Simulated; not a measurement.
# Pressure series in hypothetical Pm-3n ZnO

Take ZnO (space group Pm-3n, No. 223; a hypothetical phase, not in the database extracts checked) as the base.

```xyz
12
Lattice="5.5770 0.0000 0.0000 0.0000 5.5770 0.0000 0.0000 0.0000 5.5770" Properties=species:S:1:pos:R:3 pbc="T T T"
Zn     1.3942     0.0000     2.7885
Zn     2.7885     1.3942     0.0000
Zn     2.7885     4.1827     0.0000
Zn     4.1827     0.0000     2.7885
Zn     0.0000     2.7885     4.1827
Zn     0.0000     2.7885     1.3942
O      1.3942     2.7885     0.0000
O      0.0000     1.3942     2.7885
O      0.0000     4.1827     2.7885
O      4.1827     2.7885     0.0000
O      2.7885     0.0000     4.1827
O      2.7885     0.0000     1.3942
```

Cell and atoms are relaxed at each pressure.

Level of theory: PBEsol (PAW; 420 eV plane waves; no spin-orbit coupling).

```tsv
variant	shortest interatomic distance	electron mass
base	1.972 Å	0.21 mₑ (at Γ)
pressure −2 GPa	1.984 Å	0.20 mₑ (at Γ)
pressure −1 GPa	[?]	0.21 mₑ (at Γ)
pressure 0.3 GPa	1.970 Å	0.21 mₑ (at Γ)
pressure 0.7 GPa	1.968 Å	0.21 mₑ (at Γ)
pressure 1.5 GPa	1.964 Å	0.21 mₑ (at Γ)
pressure 3 GPa	1.956 Å	0.21 mₑ (at Γ)
pressure 5 GPa	1.946 Å	0.21 mₑ (at Γ)
pressure 7.5 GPa	1.935 Å	0.22 mₑ (at Γ)
pressure 10 GPa	1.924 Å	0.22 mₑ (at Γ)
```

Problem. Some entries are withheld; estimate them.

Solution. 
- pressure −1 GPa, shortest interatomic distance: 1.978 Å

The levels and masses belong to the bands next to the band gap. Load acts through the strain it causes; cell and atoms are relaxed under it. Effective masses come from finite differences of ±0.01 Å⁻¹. Whether these cells are dynamically stable was not tested. No other phases were tried under pressure.
